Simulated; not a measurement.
Start from ZrO2 (space group P4_2/nmc, No. 137; a = 3.6013 Å, c = 5.2281 Å).

The other end (x = 1) is HfO₂ (space group P4_2/nmc, No. 137): 11.09 Å³/atom, gap 5.26 eV; this end may not be an ambient phase.

The values are results of an electronic-structure code, r2SCAN, PAW, cutoff 500 eV, spin-orbit coupling left out, not measurements.

Hf replaces a fraction x of Zr; each row is one arrangement (x, atoms in the cell, starting space group or random), fully relaxed.

One change was made to it. Results:

The band gap increases by 0.18 eV to 4.78 eV; the gap character (in this cell's own zone, which can be folded) comes out as direct at Γ.

Q: Which of these changes matches the shifts?
A) x(Hf) = 0.5, 12 atoms, P2_1/m
B) x(Hf) = 0.5, 12 atoms, Pmmn
C) x(Hf) = 0.25, 12 atoms, P-4m2

A: B, x(Hf) = 0.5, 12 atoms, Pmmn. For comparison, the band gap in the other runs: x(Hf) = 0.25, 12 atoms, P-4m2 gives 4.69 eV; x(Hf) = 0.5, 12 atoms, P2_1/m gives 4.85 eV.

These are small ordered cells, not random alloys; other orderings at the same x differ. Spin-orbit coupling, missing from the scalar runs, can matter with Hf. Whether these cells are dynamically stable was not tested. This is not the structure that ZrO2 has at room temperature and ambient pressure. This is not the structure that HfO2 has at room temperature and ambient pressure. Labels are those of the standard path for the cell's own space group.
